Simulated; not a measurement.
# CrO₂ (P4₂/mnm, No. 136, 6 atoms in the cell; start mp-1281333)

Calculation: LDA (plane waves, PAW).

Numerical settings: plane-wave cutoff 520 eV, 12×12×18 k mesh (along the axes of the cell as run), Fermi–Dirac smearing 0.05 eV, spin-polarised start, scalar-relativistic PAW data made under PBE.

Cell (relaxed at this level):

```xyz
6
Lattice="4.3528 0.0000 0.0000 0.0000 4.3528 0.0000 0.0000 0.0000 2.8556" Properties=species:S:1:pos:R:3 pbc="T T T"
Cr     0.0000     2.1764     0.7139
Cr     2.1764     0.0000     2.1417
O      3.0340     0.8576     0.7139
O      0.8576     1.3189     2.1417
O      1.3189     3.4953     0.7139
O      3.4953     3.0340     2.1417
```

| Item | Result |
|---|---|
| bulk modulus | 281 GPa |

Note: the run is ferromagnetic (4.00 μB per cell), an order that was assumed, not searched for; the bulk modulus is −V dP/dV from two relaxed cells at ±2 % in volume; the relaxation could not lower the start's symmetry, so the cell can be a saddle point above a distorted one; the run gives a metal, as expected for rutile CrO₂, a ferromagnetic half-metal.

Computed values are for the static lattice.

A start named mp-… is a Materials Project structure, which need not be a measured phase.

The program is a code for electronic structure.
